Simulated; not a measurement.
Consider Ir in the fcc (Cu type) structure (space group Fm-3m, No. 225; a = 3.871 Å). Axes: x, y, z lie along the cube axes.

Perturbation: the cell is compressed by 4.76 % along x with no lateral relaxation, atoms relaxed at fixed cell.

Levels (PAW): PBE (420 eV, without spin-orbit coupling); r2SCAN (500 eV, no spin-orbit coupling).

The geometry is relaxed with PBE.

- PBE pressure = 19.7 GPa

Q: How does going to r2SCAN change the pressure?

A: The pressure falls by 7.76 GPa to 12.0 GPa.

Single points use the geometry relaxed with PBE. Their cutoffs differ, which shifts pressures a little. The cells carry an imposed strain or load. Whether these cells are dynamically stable was not tested. The final runs are not spin-polarised.
